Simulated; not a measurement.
Base system: ZnS in the wurtzite structure (space group P6_3mc, No. 186; a = 3.782 Å, c = 6.208 Å).

Computed with DFT with PBEsol, PAW potentials and a 420 eV plane-wave cutoff, no spin-orbit coupling.

One change was made to it. Results:

```csv
quantity,base,after
band gap,2.15 eV,zero
shortest interatomic distance,2.319 Å,2.434 Å
density,4.21 g/cm³,6.99 g/cm³
```

**Question.** Which of these changes matches the shifts?
A. S → Mo
B. Zn → Zr
C. Zn → Ge
D. Zn → Sc

**Answer.** A, S → Mo. For comparison, the shortest interatomic distance in the other runs: Zn → Ge gives 2.476 Å; Zn → Sc gives 2.472 Å; Zn → Zr gives 2.467 Å.

Whether these cells are dynamically stable was not tested. As relaxed here, ZnMo, GeS, ScS and ZrS are hypothetical phases, not in the database extracts checked. All final runs are without spin polarisation. ZnMo (to P6_3/mmc), GeS and ZrS changed shape or symmetry markedly on relaxing and may have left the parent's structure type. ScS has a high density of states at the Fermi level and may be magnetic at this level. Gaps under 0.05 eV, about the width of the smearing, are given as zero. A zero or small gap of ZrS can be the functional's error rather than a property of the material.
